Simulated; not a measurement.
The reference is Ge in the diamond structure (space group Fd-3m, No. 227).

```
Ge
1.0
    0.00000     2.88084     2.88084
    2.88084     0.00000     2.88084
    2.88084     2.88084     0.00000
Ge
2
Direct
  0.00000   0.00000   0.00000
  0.25000   0.25000   0.25000
```

Cartesian axes are those of the cell as printed.

All numbers come from PBE (plane waves to 420 eV, PAW, no spin-orbit coupling).

Strains are applied to the cell and any free atomic positions relax; under biaxial strain the out-of-plane vector relaxes too.

One change was made to it. Results:

```tsv
quantity	base	after
band gap	zero	zero
energy relative to the base (free energy F)	0 meV/atom	+6.4 meV/atom
volume per atom	23.91 Å³	24.52 Å³
```

Question: What was done to the base?
A. biaxial strain −2.50 %, plane normal [001], relaxed out of plane
B. biaxial strain +1.50 %, plane normal [001], relaxed out of plane
C. biaxial strain +2.00 %, plane normal [001], relaxed out of plane

Answer: C, biaxial strain +2.00 %, plane normal [001], relaxed out of plane. For comparison, the energy relative to the base in the other runs: biaxial strain +1.50 %, plane normal [001], relaxed out of plane gives +3.7 meV/atom; biaxial strain −2.50 %, plane normal [001], relaxed out of plane gives +11 meV/atom.

No phonon test of stability was made. The zero or small gap of Ge can change with the level of theory.

The program is a code for electronic structure.
